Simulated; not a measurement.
ScCl3 (R-3, No. 148)

Computed with PBE-D3(BJ) (plane waves, PAW).

Numerical settings: plane-wave cutoff 500 eV, scalar-relativistic PAW data made under PBE.

Cell (relaxed at this level):

```cif
data_Cl18Sc6
_chemical_formula_sum 'Sc6 Cl18'
_space_group_name_H-M_alt 'R-3 :H'
_space_group_IT_number 148
_space_group_name_Hall '-R 3'
_cell_length_a 6.35041
_cell_length_b 6.35041
_cell_length_c 17.71696
_cell_angle_alpha 90.000
_cell_angle_beta 90.000
_cell_angle_gamma 120.000
loop_
_atom_site_label
_atom_site_type_symbol
_atom_site_symmetry_multiplicity
_atom_site_Wyckoff_symbol
_atom_site_fract_x
_atom_site_fract_y
_atom_site_fract_z
_atom_site_occupancy
Sc1 Sc 6 c 0.00000 0.00000 0.33344 1
Cl1 Cl 18 f 0.35634 0.00043 0.07990 1
```
(The calculation used a cell of 8 atoms; values per cell refer to that cell.)

```json
{
  "volume_per_atom": "25.78 Å³/atom",
  "lattice_parameter_a": "6.350 Å",
  "c axis length": "17.717 Å"
}
```

Computed values are for the static lattice.

Cost on a shared machine: around 2.3 core-minutes (rough).
